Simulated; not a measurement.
Worked example: zone-centre phonon calculation of ScBr3 (P6_3/mmc, 8 atoms in the cell).

Method: LDA (PW92), default PAW files made with PBE (plane waves).

```
CELL_PARAMETERS angstrom
      9.88894     0.00000     0.00000
     -4.94447     8.56408     0.00000
      0.00000     0.00000     3.51372
ATOMIC_POSITIONS crystal
  Sc 0.33333 0.66667 0.75000
  Sc 0.66667 0.33333 0.25000
  Br 0.21593 0.43187 0.25000
  Br 0.78407 0.56813 0.75000
  Br 0.78407 0.21593 0.75000
  Br 0.21593 0.78407 0.25000
  Br 0.56813 0.78407 0.25000
  Br 0.43187 0.21593 0.75000
```

Reference input (self-consistent single point, DFT, LDA (PW92), plane waves, default PAW files made with PBE): basis.ecutwfc = 420 eV; kpoints.mp_grid.grid = 2 2 6; hamiltonian.xc = lda; hamiltonian.pseudopotentials = {kind: paw} (the program's default PAW files); scf.occupations.method = fermi_dirac; scf.occupations.width = 0.02 eV. This run's input differs from it in these lines:

Input:
```diff
@@ -22,7 +22,8 @@
 scf:
-  occupations: { method: fermi_dirac, width: 0.02 eV }
-output:
-  forces: true
-  eigenvalues: true
-  stress: true
+  occupations: { method: fixed }
+  convergence: { dr2_threshold: 1.0e-03 eV }
+phonons:
+  method: dfpt
+  dielectric: true
+  rigid_motions: translations
```

Log, with long lists cut:

```
SCF iter   1: F=—  HF=-20353.999849 eV  |F-HF|=—  |Δ(HF+E_count)|=         —  Δρ=4.18e-3  dr2=5.78e-2  ethr=1.77e-3  ⟨swp⟩=5.2  Hψ=2462  notcnv=0  defer=80
all-band conjugate gradients solve this SCF's bands
preconditioner: auto → Resta (q_TF=auto, 2.112 Å⁻¹)
SCF iter   2: F=—  HF=-20353.992904 eV  |F-HF|=—  |Δ(HF+E_count)|=   6.95e-3  Δρ=2.34e-3  dr2=1.16e-2  ethr=9.03e-5  ⟨swp⟩=2.1  Hψ=847  notcnv=0  defer=94
   [... lines left out ...]
SCF iter   4: F=—  HF=-20353.992075 eV  |F-HF|=—  |Δ(HF+E_count)|=   4.66e-4  Δρ=1.79e-4  dr2=2.17e-4  ethr=6.84e-6  ⟨swp⟩=2.0  Hψ=889  notcnv=0  defer=94
iter 5 did not close the SCF: its close was put off for the readings that it lacked (scf_convergence_deferred on its scf_iter line)
SCF iter   5: F=-20353.992114 eV  HF=-20353.992118 eV  |F-HF|=3.56e-6  |Δ(HF+E_count)|=   4.25e-5  Δρ=4.50e-5  dr2=1.58e-5  ethr=3.39e-7  ⟨swp⟩=2.0  Hψ=854  notcnv=0  defer=94
SCF iter   6: F=-20353.992120 eV  HF=-20353.992120 eV  |F-HF|=1.04e-7  |Δ(HF+E_count)|=   2.72e-6  Δρ=1.17e-5  dr2=8.65e-7  ethr=2.47e-8  ⟨swp⟩=16.8  Hψ=6331  notcnv=0
SCF 1 converged in 6 iterations: F = -20353.992120 eV  dr2 = 8.65e-7
DFPT response loops at q = (0, 0, 0) (fractional) …
DFPT response loops at Γ: preconditioner auto → none (the input reference at scf.mixing.eps_inf says where Resta's filter doesn't serve); β = 0.50 …
── the response to a field inside a basis, on 4×4×10 k-points: an SCF that follows is theirs, and a resumed run solves both again ──
Crystal: 8 atoms, lattice volume = 297.576 Å³
Bands: 33, of which v1, the nominal top of the filled ones, is band 32 counted from 1 (31 counted from 0)
k-points: 30 of 160 (irreducible under 8 space group operations)
   [... lines left out ...]
WARN: field response: ε∞ stands inside a basis, on 4×4×10 points …
Free energy (F): -20353.992120 eV
Fermi energy:    0.820626 eV
   [... lines left out ...]
         11.60      1             0.0000
         16.16      2             0.0000
         18.54      1             0.0000
   [... 13 lines left out ...]
  optical modes at Γ + LO–TO along q̂ = [0.0000, 0.0000, 1.0000]:
      ω (cm⁻¹)  modes    IR ((D/Å)²/amu)
         11.60      1             0.0000
         16.16      2             0.0000
         18.54      1             0.0000
   [... 11 lines left out ...]
```

The run's two SCFs took 11 iterations in all, 6 of them in the first.  The full log also holds: “iter 5 did not close the SCF: its close was put off for the readings that it lacked (scf_convergence_deferred on its scf_iter line)”.

Summary of the result:
Free energy E − TS (on the zero of these files): -20353.9921 eV
Top of the valence band (on the code's own zero): 0.82 eV
Gap on the k-point mesh: 2.00 eV
Zone-centre frequencies (cm⁻¹; negative means imaginary): 0, 0, 0, 12, 16, 16, 19, 32, 71, 71, 72, 72, 102, 102, 104, 104, 155, 156, 176, 176, 271, 271, 279, 279
ε∞, from a field response solved on 4×4×10 k-points (xx, yy, zz): 2.65, 2.65, 4.70
Born charges from the same field response (mean of the diagonal, e): Sc 2.74, Sc 2.74, Br -0.91, Br -0.91, Br -0.91, Br -0.91, Br -0.91, Br -0.91

The starting cell comes from a database of computed structures (which also holds hypothetical and non-ambient phases and stackings), without a prior relaxation at this level: forces of 0.34 eV/Å remain on the Br atoms, so the frequencies, the soft ones above all, aren't those of the relaxed crystal. Its lattice was rescaled by up to half a per cent. The frequencies listed for the zone centre hold no LO-TO term.

Cost on one core of a shared machine: roughly 4 min.
